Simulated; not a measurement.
The slab is Si(111) 1x1 surface, 6 top atoms, 3 bilayers, bottom bilayer H-capped and fixed, every top atom capped by Br; cell 11.5 x 6.6 Å; about 7 Å thick over the host's atoms, 18 atoms held. Computed with PBE-D3(BJ) (plane waves to 420 eV, PAW). Sampling: 1x2x1 k points. The slab states were run without spin polarisation. No spin-orbit coupling. Results hold for this slab, coverage and mesh. Energies are static: no zero-point or thermal part. Each state was relaxed from one prepared geometry.

One BH3 a cell is brought to Si(111):Br. Relaxed result near the molecule:

| atom | x (Å) | y (Å) | z (Å) |
|---|---|---|---|
| Br(31) | 5.484 | 3.408 | 11.764 |
| Br(46) | 7.591 | 0.045 | 11.734 |
| Br(47) | 9.482 | 3.362 | 11.719 |
| B(a0) | 6.728 | 3.298 | 13.871 |
| H(a1) | 7.302 | 2.253 | 13.747 |
| H(a2) | 5.637 | 3.304 | 14.383 |
| H(a3) | 7.331 | 4.331 | 13.778 |

### Question
What is the energy change on arrival against the free BH3 and the slab before, and how much of it is dispersion?

### Answer
-0.28 eV (negative: bound); the D3 term gives -0.19 eV of it. Bonds to the surface: Br(31)-B(a0) 2.45 Å. The molecule stays intact on arrival: boron keeps its three H, and the Br stays on its Si.

Here BH3 is the monomer.
